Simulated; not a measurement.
**AlB2-type YGa₂**

These are r²SCAN (PAW) values and carry that method's errors.

Settings: plane-wave cutoff 560 eV, 18×18×14 k mesh (along the axes of the cell as run), Fermi–Dirac smearing 0.05 eV, scalar-relativistic PAW data made under PBE.

Cell: relaxed at this level.

band gap: zero (no gap)
lattice constant a: 4.175 Å
lattice parameter c: 4.137 Å
bulk modulus B0: 79.6 GPa

Note: the bulk modulus is −V dP/dV from two relaxed cells at ±2 % in volume.

Spin–orbit coupling is not included.

Computed values are for the static lattice.

Cost on a shared machine: roughly 4 core-minutes.

The program is a quantum-chemistry and plane-wave code.
